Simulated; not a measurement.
H on the 1x1 (111) surface of fcc Rh, one in a 1x1 cell, energies for each (6.4 Å²). Energies are against ½ H2(g), without zero-point or thermal terms; each row is named by its start.

Computed with PBE (plane waves to 420 eV, PAW).

Slab: 4 Rh atoms (one a layer), 6.5 Å thick at the start under the adsorbate (thin: gaps and levels are the slab's own); k 12x12x1, smearing 0.1 eV, dipole-corrected; 2 atoms held, the rest relaxed; each run with such symmetry as its start has; no spin, no spin-orbit, no U, no dispersion correction.

A negative adsorption energy means that the adsorbate is more stable on the surface than in its reference. Starts that drift may end in the same place. Heights count from the host atoms within 0.3 Å of the top one.

| starting site | E_ads (eV) | height (Å) | nearest host atom (Å) | bonded to | Δ work function (eV) | lateral drift (Å) |
|---|---|---|---|---|---|---|
| top Rh | -0.12 | 1.57 | Rh 1.57 | Rh | 0.47 | 0.0 |
| hollow Rh-Rh-Rh over Rh at depth 2.2 Å | -0.50 | 0.95 | Rh 1.83 | 3 Rh | 0.06 | 0.0 |
| hollow Rh-Rh-Rh over Rh at depth 4.4 Å | -0.52 | 0.96 | Rh 1.84 | 3 Rh | 0.04 | 0.0 |
| bridge Rh-Rh (span 2.7 Å) | -0.52 | 0.96 | Rh 1.83 | 3 Rh | 0.04 | 0.8 |
